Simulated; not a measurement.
# WO3, carrier doping

The parent structure is WO3 (space group Cmcm, No. 63; a = 5.4539 Å, b = 5.4743 Å, c = 7.4603 Å; relaxed with PBEsol from a cell of a computed database, its experimental status unchecked).

Carriers are added at fixed cell with a uniform background; the Fermi–Dirac width is that of 300 K.

All numbers come from an electronic-structure code, PBEsol, PAW, cutoff 420 eV, scalar-relativistic without spin-orbit coupling, and not spin-polarised.

Notes on the quantities. Fermi level from band edge: Fermi level relative to the doped band's edge (positive inside the band; to 0.05 eV).

```tsv
change	Fermi level from band edge	largest internal atomic displacement	gap between the host's bands
undoped	–	–	1.35 eV
electrons 3.0×10^21 cm⁻³	+0.50 eV	0.050 Å	1.27 eV
electrons 5.0×10^21 cm⁻³	+0.60 eV	0.091 Å	1.12 eV
electrons 7.0×10^21 cm⁻³	+1.00 eV	0.154 Å	0.93 eV
electrons 1.0×10^22 cm⁻³	+1.15 eV	0.310 Å	0.88 eV
holes 3.0×10^21 cm⁻³	+0.10 eV	0.010 Å	1.46 eV
holes 5.0×10^21 cm⁻³	+0.15 eV	0.017 Å	1.50 eV
holes 7.0×10^21 cm⁻³	+0.20 eV	0.024 Å	1.54 eV
holes 1.0×10^22 cm⁻³	+0.30 eV	0.036 Å	1.60 eV
```

Charged cell with a jellium background: band edges are those of the host's band count, energies are not comparable with the neutral cell, and many-body gap narrowing is missing. With W present, leaving out spin-orbit coupling can change the band edges. No phonon test of stability was made.
